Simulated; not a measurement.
**What 4 layers does to EuO**

Consider EuO in the rock salt structure (space group Fm-3m, No. 225; a = 5.0469 Å; ferromagnetic). Axes: x, y, z lie along the cube axes.

Now apply this change: a free-standing slab of 4 layers (8 atoms, 2 a layer) is cut normal to the z axis, with 15 Å of vacuum and the in-plane cell held at bulk.

The values are results of an electronic-structure code, r2SCAN, PAW, cutoff 500 eV, no spin-orbit coupling, not measurements. k-mesh 13×13×1 (Γ-centred); smearing 0.05 eV (Fermi–Dirac), for the changed cell.

The band gap is still zero and the magnetic state is still ferromagnetic. The largest site moment is nearly the same (6.65 μB against 6.66 μB) and the excess energy per area of both faces (slab less bulk energy over the cell's area: twice a surface energy) is 1.3 J/m² (uncertain by up to 0.1 J/m²). The thickness between the outermost nuclei amounts to 7.62 Å and the change of the spacing d12 from its bulk value of 2.523 Å comes out as -3.7 %. The change of the spacing d23 from its bulk value of 2.523 Å comes out as +2.7 %.

Final structure:

```
CELL_PARAMETERS angstrom
      3.56868     0.00000     0.00000
      0.00000     3.56868     0.00000
      0.00000     0.00000    22.57032
ATOMIC_POSITIONS crystal
  O  0.25000 0.75000 0.33869
  Eu 0.75000 0.25000 0.33128
  O  0.75000 0.25000 0.44081
  Eu 0.25000 0.75000 0.44439
  O  0.25000 0.75000 0.55919
  Eu 0.75000 0.25000 0.55561
  O  0.75000 0.25000 0.66131
  Eu 0.25000 0.75000 0.66872
```

The magnetic state is the one reached from the starting moments; the real material's order can differ, and small cells can't hold many antiferromagnetic ones. The state of the 4f shell was not checked for lower solutions. The excess energy carries the mismatch between the slab's and the bulk's meshes. No phonon test of stability was made. No Hubbard U is applied, and correlation can decide whether such a compound is a metal.
